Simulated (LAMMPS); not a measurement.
System: ZnSe (zinc blende) with 75 % of Zn sites Cd, a cell 120 Å long along the (001) normal (4000 atoms) with 61 % of it melted and the whole then held at 1180 K and zero normal pressure.

Method: classical MD, pair style sw, file CdTeZnSeHgS0.sw; code LAMMPS.

- interface speed (growth positive): 2.2 ± 0.1 m/s
- direction: the crystal grows
- cost: about 30 core-minutes (a rough figure)

Potential: file CdTeZnSeHgS0.sw of the LAMMPS distribution; its header cites Zhou, Ward, Martin, van Swol, Cruz-Campa, and D. Zubia, Phys. Rev. B, 88, 085309 (2013).

Caution: the random arrangement on this lattice is imposed, and need not be a phase that exists in equilibrium. Caution: a real alloy of this kind melts over a range of temperatures, with crystal and melt of different composition, and loses material by evaporation when open.

Uncertainties are statistical and leave out the potential's own error.

```csv
t (ps),crystalline share
0.000,0.394
15.00,0.435
30.00,0.449
45.00,0.456
60.00,0.463
75.00,0.479
90.00,0.480
105.0,0.489
120.0,0.500
135.0,0.506
150.0,0.514
165.0,0.513
180.0,0.523
195.0,0.531
210.0,0.531
225.0,0.536
240.0,0.536
255.0,0.545
270.0,0.552
285.0,0.552
300.0,0.557
315.0,0.573
330.0,0.566
345.0,0.568
360.0,0.567
375.0,0.579
390.0,0.585
405.0,0.590
420.0,0.598
435.0,0.606
450.0,0.610
465.0,0.614
480.0,0.614
495.0,0.622
510.0,0.637
525.0,0.634
540.0,0.640
555.0,0.651
570.0,0.647
585.0,0.657
600.0,0.658
```
